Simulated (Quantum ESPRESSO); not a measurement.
Checking a run of Quantum ESPRESSO on TlIn (R-3m, 2 atoms in the cell). The aim is a self-consistent single point with DFT, PBEsol, plane waves, GBRV 1.5 ultrasoft (PBESOL) pseudopotentials.

Input as run:

```fortran
&CONTROL
  calculation = 'scf'
  prefix = 'pwscf'
  outdir = './tmp'
  pseudo_dir = './'
  verbosity = 'high'
  tprnfor = .true.
  tstress = .true.
/
&SYSTEM
  ibrav = 0
  celldm(1) = 11.00700231
  nat = 2
  ntyp = 2
  ecutwfc = 40
  ecutrho = 200
  occupations = 'smearing'
  smearing = 'cold'
  degauss = 0.05
/
&ELECTRONS
  conv_thr = 1.0d-9
  mixing_beta = 0.3
/
ATOMIC_SPECIES
Tl   204.3800  tl_pbesol_v1.2.uspp.F.UPF
In   114.8180  in_pbesol_v1.4.uspp.F.UPF
CELL_PARAMETERS {alat}
   0.28856627     0.16660382     0.94285348
  -0.28856627     0.16660382     0.94285348
   0.00000000    -0.33320763     0.94285348
ATOMIC_POSITIONS {crystal}
Tl    0.50000000    0.50000000    0.50000000
In    0.00000000    0.00000000    0.00000000
K_POINTS {automatic}
11 11 11  0 0 0
```

Log, with long lists cut:

```
     Message from routine setup:
     using ibrav=0 with symmetry is DISCOURAGED, use correct ibrav instead
     G-vector sticks info
     --------------------
     sticks:   dense  smooth     PW     G-vecs:    dense   smooth      PW
   [... lines left out ...]
   Cartesian axes

     site n.     atom                  positions (alat units)
         1        Tl     tau(   1) = (   0.0000000   0.0000000   1.4142802  )
         2        In     tau(   2) = (   0.0000000   0.0000000   0.0000000  )

   Crystallographic axes

     site n.     atom                  positions (cryst. coord.)
         1        Tl     tau(   1) = (  0.5000000  0.5000000  0.5000000  )
         2        In     tau(   2) = (  0.0000000  0.0000000  0.0000000  )

     number of k points=   146  Marzari-Vanderbilt smearing, width (Ry)=  0.0500
                       cart. coord. in units 2pi/alat
        k(    1) = (   0.0000000   0.0000000   0.0000000), wk =   0.0015026
        k(    2) = (   0.0000000  -0.1818868   0.0321397), wk =   0.0090158
        k(    3) = (   0.0000000  -0.3637735   0.0642794), wk =   0.0090158
   [... 143 lines left out ...]

     Dense  grid:    17351 G-vectors     FFT dimensions: (  50,  50,  50)

     Smooth grid:    12413 G-vectors     FFT dimensions: (  45,  45,  45)

     Initial potential from superposition of free atoms

     starting charge      24.4956, renormalised to      26.0000

     negative rho (up, down):  5.336E-02 0.000E+00
     Self-consistent Calculation

     iteration #  1     ecut=    40.00 Ry     beta= 0.30

---- Real-time Memory Report at c_bands before calling an iterative solver
           118 MiB given to the printing process from OS
            86 MiB allocation reported by mallinfo(arena+hblkhd)
------------------

     negative rho (up, down):  5.181E-02 0.000E+00

     total energy              =    -277.79665859 Ry
     estimated scf accuracy    <       1.82594158 Ry

     iteration #  2     ecut=    40.00 Ry     beta= 0.30

   [... lines left out ...]
            96 MiB allocation reported by mallinfo(arena+hblkhd)
------------------

     negative rho (up, down):  5.148E-02 0.000E+00

     total energy              =    -277.89140651 Ry
     estimated scf accuracy    <          2.7E-09 Ry

     iteration # 16     ecut=    40.00 Ry     beta= 0.30

---- Real-time Memory Report at c_bands before calling an iterative solver
           172 MiB given to the printing process from OS
            96 MiB allocation reported by mallinfo(arena+hblkhd)
------------------

     negative rho (up, down):  5.148E-02 0.000E+00
     End of self-consistent calculation

     the Fermi energy is    10.5848 ev

!    total energy              =    -277.89140651 Ry
     estimated scf accuracy    <          2.2E-10 Ry
     smearing contrib. (-TS)   =       0.00023767 Ry
     internal energy E=F+TS    =    -277.89164418 Ry

     convergence has been achieved in  16 iterations

     negative rho (up, down):  5.148E-02 0.000E+00

     Forces acting on atoms (cartesian axes, Ry/au):

     atom    1 type  1   force =    -0.00000000   -0.00000000    0.00000000
     atom    2 type  2   force =     0.00000000    0.00000000   -0.00000000

     Total force =     0.000000     Total SCF correction =     0.000000

     negative rho (up, down):  5.148E-02 0.000E+00
          total   stress  (Ry/bohr**3)                   (kbar)     P=      -12.58
  -0.00008086   0.00000000   0.00000000          -11.89        0.00        0.00
   0.00000000  -0.00008086   0.00000000            0.00      -11.89        0.00
  -0.00000000   0.00000000  -0.00009479           -0.00        0.00      -13.94

   JOB DONE.
```

Problem. Is this run sound? If not, what is wrong?

Solution. The results are close to the sound ones and would serve for rough work. The doubtful point is an energy in the wrong unit. A bare number is read in the key's own unit, and eV, Ry (13.6 eV) and Ha (27.2 eV) lie far apart, so the setting ends up far from the one that was meant. The run converged in 16 iterations without an error; against the sound input the free energy rises by 1.0 meV/atom and the pressure hardly changes (-1.20 to -1.26 GPa). The full log also holds: “c_bands:  1 eigenvalues not converged”.

An input that runs soundly differs in these lines (not the only fix; some lines may just follow from the change or write a value another way):
```diff
-  degauss = 0.05
+  degauss = 0.0036749
```

With that input, the run converged in 12 iterations: free energy E − TS -3780.9072 eV; Fermi level (on the code's own zero) 10.61 eV; pressure -1.20 GPa (DFT, PBEsol, plane waves, GBRV 1.5 ultrasoft (PBESOL) pseudopotentials).

On the sound input: the starting cell comes from a database of computed structures (which also holds hypothetical and non-ambient phases and stackings), without a prior relaxation at this level. Its lattice was rescaled by a random factor within 2.5 % of one. Spin-orbit coupling is off.
